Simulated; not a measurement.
## Band gap of tetragonal perovskite PbTiO3 at several levels of theory

No measured gap is given here. A gap without the mark "(indirect)" isn't thereby direct: those of RPBE and r²SCAN+rVV10 are indirect too.

```csv
level (code),value (eV),cell (Å³/atom)
LDA+SOC,1.64 (indirect),12.66
BLYP,1.80,12.66
RPBE,1.77,12.66
PBE-D4,1.88,13.34
r²SCAN+rVV10,___,12.65
HSE06+SOC,___,12.66
```

Fill in the missing entries.


- r²SCAN+rVV10, value (eV): 2.04
- HSE06+SOC, value (eV): 2.89 (indirect)

Computed values are for a static lattice. Spin–orbit coupling is included only where a level's name says +SOC; with heavier elements it mostly lowers gaps and can invert bands.  Values are at the measured cell (atoms relaxed with PBEsol); PBE-D4 at the level's own relaxed cell; r²SCAN+rVV10 at the level's own relaxed cell. Cutoffs and k meshes differ between the levels. The program's density-functional and Hartree–Fock values are scalar-relativistic unless marked +SOC, with PAW data made under PBE.
